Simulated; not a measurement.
Start from MgSe in the rock salt structure (space group Fm-3m, No. 225).

```xyz
2
Lattice="0.0000 2.7248 2.7248 2.7248 0.0000 2.7248 2.7248 2.7248 0.0000" Properties=species:S:1:pos:R:3 pbc="T T T"
Mg     0.0000     0.0000     0.0000
Se     2.7248     2.7248     2.7248
```

Cartesian axes are those of the cell as printed.

Method: PBEsol (PAW; 420 eV plane waves; no spin-orbit coupling).

Now apply this change: the cell is stretched by 2.00 % along z with no lateral relaxation; the atoms relax in the strained cell.

**Question.** Predict the stress tensor and what it implies for the stiffness.

**Answer.** Stress of the strained cell less that of the base (GPa, compression positive):
```
  -0.65    0.00    0.00
   0.00   -0.65    0.00
   0.00    0.00   -2.25
```

Then −Δσ_ii/ε with ε = 0.0200 gives secant stiffness values (nonlinear terms included at this strain): C33 ≈ 113 GPa, C13 ≈ 32 GPa and C23 ≈ 32 GPa.

No phonon test of stability was made.
